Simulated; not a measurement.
Worked sum: formation energy of SiCO4 (I-4) from the elements

Subject: the formation energy of SiCO4 (I-4) from the elements. Reaction: C (graphite) + Si (diamond) + 2 O2 (gas) → SiCO4 (I-4). A negative value means that the right-hand side lies lower. The value is per atom of the solid.

SiCO4 (I-4), 6 atoms in the cell; this is a structure built by hand that this text hasn't matched to a measured one. Conventional cell: a = b = 4.370 Å, c = 6.580 Å, α = β = γ = 90.00°.

Setting: static, neutral cells (PAW) whose structures rest at the PBE+D3(BJ) level. The program runs with its default PAW set. Other levels take these structures. The lattices are those relaxed with PBE+D3(BJ), so at other levels the solids can be strained, which adds to the spread.

Total energies of the cells in eV, at zero smearing width. They compare only within one column; the weights balance every element.

```csv
cell,atoms,weight,PBE+D3(BJ),LDA
SiCO4 (I-4),6,+4,-3158.07305,-3074.01378
C (graphite),4,−1,-1004.33912,-971.91362
Si (diamond),2,−2,-1272.24291,-1217.29451
O2 (gas),2,−8,-1129.94420,-1104.69203
```

PBE+D3(BJ): 4 × (-3158.07305) − (-1004.33912) − 2 × (-1272.24291) − 8 × (-1129.94420) = -43.914 eV; dividing by 24 atoms gives -1.83 eV/atom.

LDA: 4 × (-3074.01378) − (-971.91362) − 2 × (-1217.29451) − 8 × (-1104.69203) = -52.016 eV; dividing by 24 atoms gives -2.17 eV/atom.

What follows from the PBE+D3(BJ) value: A formula unit of SiCO4 has 6 atoms, so it forms with -1.8297 × 6 = -10.978 eV, or -1059.2 kJ/mol at 96.485 kJ/mol per eV.
